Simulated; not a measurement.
Base system: SnS$_{2}$ in the CdI2 type structure (space group P-3m1, No. 164; a = 3.661 Å, c = 5.964 Å; layered, stacked along the Cartesian z axis).

Method: Kohn–Sham DFT with the r2SCAN+rVV10 functional, run with PAW and 500 eV plane waves, spin-orbit coupling left out.

Carriers are added at fixed cell with a uniform background; the Fermi–Dirac width is that of 300 K.

One change was made to it. Results:

The gap between the host's bands decreases by 0.035 eV to 1.70 eV; the Fermi level relative to the doped band's edge (positive inside the band; to 0.05 eV) comes out as +0.30 eV.

### Question
What was done to the base?
(A) holes 1.5×10^21 cm⁻³
(B) holes 3.0×10^21 cm⁻³
(C) holes 2.0×10^21 cm⁻³
(D) electrons 2.0×10^21 cm⁻³

### Answer
D, electrons 2.0×10^21 cm⁻³. For comparison, the gap between the host's bands in the other runs: holes 2.0×10^21 cm⁻³ gives 1.78 eV; holes 1.5×10^21 cm⁻³ gives 1.77 eV; holes 3.0×10^21 cm⁻³ gives 1.79 eV.

Charged cell with a jellium background: band edges are those of the host's band count, energies are not comparable with the neutral cell, and many-body gap narrowing is missing. Whether these cells are dynamically stable was not tested.
